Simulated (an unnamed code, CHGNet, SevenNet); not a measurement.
**MoN (P6₃/mmc, No. 194, 4 atoms in the cell; start mp-1065394; a measured phase of this formula has another space group): c axis length by level of theory**

No measured value is used here.

```csv
level (code),value (Å)
CHGNet 0.3.0,5.710
SevenNet-0,5.708
SevenNet-l3i5,5.710
HSE06 (unnamed code),5.619
PBE0 (unnamed code),5.623
```

The crystal itself was run without spin with HSE06, PBE0; a magnetic state was not tried in these runs. CHGNet 0.3.0, SevenNet-0, SevenNet-l3i5, HSE06, PBE0: the relaxation could not lower the start's symmetry, so the cell can be a saddle point above a distorted one. HSE06, PBE0: the run has no spin polarisation, so it can have missed a magnetic state. The unnamed code's density-functional and Hartree–Fock values are scalar-relativistic unless marked +SOC, with PAW data made under PBE.

Machine-learned potentials (CHGNet 0.3.0, SevenNet-0, SevenNet-l3i5) are trained on DFT data: a solid inside that data is no test of them.

A start named mp-… is a Materials Project structure, which need not be a measured phase.

The unnamed code is an electronic-structure program.
